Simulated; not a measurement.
# Fermi-surface data of RhIn (Pm-3m)

Here is the system:

```yaml
crystal:
  lattice:
    - [3.18884, 0.00000, 0.00000]
    - [0.00000, 3.18884, 0.00000]
    - [0.00000, 0.00000, 3.18884]
  atoms:
    - { symbol: In, position: [0.00000, 0.00000, 0.00000] }
    - { symbol: Rh, position: [0.50000, 0.50000, 0.50000] }
```

Computed with PBEsol, rigid bands (plane waves, PAW, scalar-relativistic). How the cell was made: cell and atoms relaxed with PBEsol.

```yaml
density of states at the Fermi level: 1.63 states/(eV·cell), both spins
bare Sommerfeld coefficient: 1.92 mJ/(mol of atoms·K²)
drude_plasma_energy: 5.0 eV
root-mean-square Fermi velocity: 4.4e5 m/s
resistivity times τ: 19.5 ×10⁻²² Ω·m·s
```

A metal at this level (no band gap); rigid bands, thermally averaged at 300 K, both spins. Spin-orbit coupling is left out. τ is one relaxation time for all states.

Formula and space group known from diffraction (Crystallography Open Database), not checked to be the room-temperature form: RhIn (Pm-3m).
